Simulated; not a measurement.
Cost and result by functional for the adsorption energy of OH on the 1x1 (111) surface of fcc Au (the real clean face reconstructs), one in a 2x2 cell, started at the site 'hollow Au-Au-Au over Au at depth 4.8 Å', in the program (plane waves, PAW). Single points on the PBE structure, on one kind of machine; costs are rough ratios of the slab run's core time (references not counted) to the cheapest single point. r2SCAN's cost holds its higher cutoff (500 against 420 eV). Differences are taken against r2SCAN for comparison alone: no measured value is at hand, so the table doesn't rank accuracy.

Slab: 18 atoms, 7.2 Å thick at the start under the adsorbate (thin: gaps and levels are the slab's own); k 6x6x1, smearing 0.1 eV, dipole-corrected; 8 atoms held, the rest relaxed; no symmetry held; spin-polarised, no spin-orbit, no U, no dispersion correction. The starting moment vanished. At the end it is bonded to 2 Au. In PBE it is, or lies within 0.03 eV of, the lowest of the starts that converged. These notes are the PBE run's. r2SCAN: The program's check for a lower electronic state was not made. Adsorption energies are against H2O(g) − ½ H2(g). A negative adsorption energy means that the adsorbate is more stable on the surface than in its reference.

```tsv
functional	relative cost	adsorption energy (eV)	less r2SCAN (eV)
RPBE	1	1.45	0.32
r2SCAN	2	1.13	0.00
PBE (the relaxed run's value)	–	1.28	0.15
```

The values span 0.32 eV, while the single points' costs differ by a factor of roughly 2. Differences are of unrounded values.

The program is a code for electronic structure.
